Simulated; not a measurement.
Start from KTaO3 in the cubic perovskite structure (space group Pm-3m, No. 221; a = 4.023 Å).

(Cell as relaxed with PBE.)

Levels (PAW, earlier PAW set): PBE (420 eV, spin-orbit coupling left out); r2SCAN (500 eV, without spin-orbit coupling).

Each level relaxes its own structure.

```csv
base,PBE,r2SCAN
volume per atom,13.02 Å³,12.70 Å³
lattice parameter a,4.023 Å,3.989 Å
band gap,2.17 eV,2.64 eV
```

Now apply this change: electrons 2.0×10^21 cm⁻³, on a uniform background at fixed cell.

```csv
quantity,PBE,r2SCAN
gap character,"indirect, R → Γ",…
gap between the host's bands,2.28 eV,…
Fermi level relative to the doped band's edge (positive inside the band; to 0.05 eV),+0.30 eV,…
```

Problem. Given the PBE results, estimate those of r2SCAN.

Solution. 
- gap character, r2SCAN: indirect, R → Γ
- gap between the host's bands, r2SCAN: 2.75 eV
- Fermi level relative to the doped band's edge (positive inside the band; to 0.05 eV), r2SCAN: +0.30 eV

PBE's gap between the host's bands lies 0.47 eV below r2SCAN's; the two agree on the gap character and Fermi level from band edge. Neither level is exact; r2SCAN is the comparison here, not a measurement.

Charged cell with a jellium background: band edges are those of the host's band count, energies are not comparable with the neutral cell, and many-body gap narrowing is missing. Spin-orbit coupling, missing from the scalar runs, can matter with Ta. Whether these cells are dynamically stable was not tested.
